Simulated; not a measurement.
The reference is VZn2N3 (space group Cmc2_1, No. 36; a = 9.431 Å, b = 5.523 Å, c = 5.219 Å; a cell from a computed database, its experimental status unchecked). Axes: x, y, z lie along a, b, c of the conventional cell.

Level of theory: PBEsol (PAW; 420 eV plane waves; no spin-orbit coupling).

The change: a pure shear with ε_xy = ε_yx = 0.0075; the atoms relax in the strained cell.

Stress of the strained cell less that of the base (GPa, compression positive):
```
  -0.02   -0.91    0.00
  -0.91    0.00    0.00
   0.00    0.00    0.00
```

Which relaxed-ion elastic constants does this give?

−Δσ/γ with γ = 2ε = 0.0150: C66 ≈ 61 GPa.

Whether these cells are dynamically stable was not tested. Starting moments on V died away in the base, as expected for V⁵⁺ (d⁰). All final runs are without spin polarisation.
